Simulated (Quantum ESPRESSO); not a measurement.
**Convergence series on a (001) slab of Ag (cut from a parent of space group no. 225; 4 atoms in the cell)**

```
CELL_PARAMETERS angstrom
      2.89119     0.00000     0.00000
      0.00000     2.89119     0.00000
      0.00000     0.00000    22.15660
ATOMIC_POSITIONS crystal
  Ag 0.00000 0.00000 0.45369
  Ag 0.50000 0.50000 0.36107
  Ag 0.00000 0.00000 0.63893
  Ag 0.50000 0.50000 0.54631
```

Computed with PBE, PSlibrary ultrasoft (PBE) pseudopotentials (plane waves; Quantum ESPRESSO 7.5).

The starting cell comes from a database of computed structures (which also holds hypothetical and non-ambient phases and stackings), without a prior relaxation at this level. The slab is cut from that crystal, and its faces are unrelaxed. Its lattice was rescaled in the plane by a random factor within 2.5 % of one.

Held fixed: ecutwfc = 50 Ry; ecutrho = 300 Ry; occupations = smearing; smearing = fd; degauss = 0.0073499 Ry; mixing_mode = local-TF; potentials = {Ag: Ag.pbe-n-rrkjus_psl.1.0.0.UPF}; K_POINTS = automatic 11 11 1 0 0 0; tefield = true; dipfield = true; edir = 3; emaxpos = 0.97; eopreg = 0.05; eamp = 0; conv_thr = 1e-11 Ry; mixing_beta = 0.3.

ΔF is the free energy per atom less that of the last row (22.0).

```
vacuum between outermost atoms (Å)  ΔF (meV/atom)  largest force (eV/Å)  plane waves  iterations
----------------------------------  -------------  --------------------  -----------  ----------
4.0                                         -60.3                 0.343         3444          17
5.0                                         -20.5                 0.166         3791          18
6.0                                          -6.2                 0.150         4132          18
8.0                                         -0.46                 0.149         4794          20
10.0                                        -0.02                 0.149         5492          21
12.0                                        -0.03                 0.149         6158          22
15.0                                         0.05                 0.149         7184          31
16.0                                        -0.03                 0.149         7518          28
18.0                                         0.00                 0.149         8200          27
22.0                                         0.00                 0.149         9552          28
```

Largest force within 0.005 eV/Å of the last row: from vacuum between outermost atoms (Å) = 6.0 on; the one before it is off by 0.016 eV/Å. The value it settles on is 0.149 eV/Å at this level of theory and with the other settings as held.

Energy within 5 meV/atom of the last row: from vacuum between outermost atoms (Å) = 8.0 on; the one before it is off by 6.2 meV/atom.

Left out of this page: 1 run of the series unsound by tests on forces, stress, charge or solver warnings.
